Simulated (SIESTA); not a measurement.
Worked example: self-consistent single point of PdIn (P1, 2 atoms in the cell) in SIESTA.

Level of theory: GGA revPBE, numerical atomic orbitals TZP, PseudoDojo PBE standard norm-conserving potentials (rewritten from UPF to PSML) (SIESTA).

```
CELL_PARAMETERS angstrom
      3.25000     0.00000     0.00000
      0.00000     3.25000     0.00000
      0.00000     0.00000     3.25000
ATOMIC_POSITIONS crystal
  In 0.49495 0.50150 0.49350
  Pd 0.00505 0.99850 0.00650
```

Reference input (self-consistent single point, DFT, GGA revPBE, numerical atomic orbitals TZP, PseudoDojo PBE standard norm-conserving potentials (rewritten from UPF to PSML)): XC.functional = GGA; XC.authors = revPBE; potentials = PseudoDojo PBE standard; PAO.BasisSize = TZP; PAO.EnergyShift = 0.005 Ry; MeshCutoff = 300 Ry; kgrid.MonkhorstPack = 10 10 10; OccupationFunction = FD; ElectronicTemperature = 1160.45 K; MaxSCFIterations = 150; SCF.Mixer.Method = Broyden; SCF.Mixer.Weight = 0.1. This run's input differs from it in these lines:

```diff
@@ -26,3 +26,3 @@
 PAO.EnergyShift              0.005 Ry
-MeshCutoff                   300 Ry
+MeshCutoff                   150 Ry
 %block kgrid.MonkhorstPack
```

Log, with long lists cut:

```
        iscf     Eharris(eV)        E_KS(eV)     FreeEng(eV)     dDmax    Ef(eV) dHmax(eV)
   scf:    1    -5481.710866    -5495.254606    -5495.275699  1.232234 -5.056090  5.078650
   scf:    2    -5496.399375    -5495.868039    -5495.889717  0.182884 -4.959985  3.878172
   scf:    3    -5496.581150    -5496.398413    -5496.421781  0.321754 -4.758034  1.360849
   scf:    4    -5496.349636    -5496.404127    -5496.426679  0.121047 -4.957090  1.198689
   scf:    5    -5496.463440    -5496.449195    -5496.472560  0.059838 -4.891139  0.046744
   scf:    6    -5496.446783    -5496.448208    -5496.471495  0.007491 -4.912530  0.206825
   scf:    7    -5496.449380    -5496.449255    -5496.472688  0.009678 -4.898549  0.009081
   scf:    8    -5496.449268    -5496.449262    -5496.472690  0.000288 -4.898982  0.003046
   scf:    9    -5496.449267    -5496.449265    -5496.472690  0.000181 -4.899301  0.000618
   scf:   10    -5496.449265    -5496.449265    -5496.472690  0.000014 -4.899294  0.000432
SCF Convergence by DM+H criterion
max |DM_out - DM_in|         :     0.0000139073
max |H_out - H_in|      (eV) :     0.0004322574
SCF cycle converged after 10 iterations

Using DM_out to compute the final energy and forces

siesta: E_KS(eV) =            -5496.4493

siesta: E_KS - E_eggbox =     -5496.4493

siesta: Atomic forces (eV/Ang):
     1    0.172349   -0.051726    0.222529
     2   -0.194922    0.057965   -0.249065
   Tot   -0.022572    0.006239   -0.026536
   Max    0.249065
   Res    0.175731    sqrt( Sum f_i^2 / 3N )
   Max    0.249065    constrained

Stress tensor Voigt[x,y,z,yz,xz,xy] (kbar):      -83.14      -83.39      -83.06        0.53       -1.89        0.42
(Free)E + p*V (eV/cell)    -5494.6901
Target enthalpy (eV/cell)    -5496.4727

siesta: Program's energy decomposition (eV):
siesta: FreeEng =     -5496.472690

   [... lines left out ...]
siesta:    -0.051895    0.000261   -0.001178
siesta:     0.000261   -0.052048    0.000330
siesta:    -0.001178    0.000330   -0.051841

siesta: Cell volume =         34.328125 Ang**3

siesta: Pressure (static):
siesta:                Solid            Molecule  Units
siesta:           0.00056557          0.00050466  Ry/Bohr**3
siesta:           0.05192807          0.04633565  eV/Ang**3
siesta:          83.19794062         74.23789415  kBar
```

The run converged in 10 iterations. Against the reference run the free energy falls by 18.2 meV/atom, the pressure goes from 8.14 to 8.32 GPa and the largest force goes from 0.289 to 0.322 eV/Å.

The starting cell has typed, rounded lattice constants, without a prior relaxation at this level. Its atoms were displaced at random from the sites of space group no. 221. Spin polarisation is off. Values carry the incompleteness of an atom-centred basis.
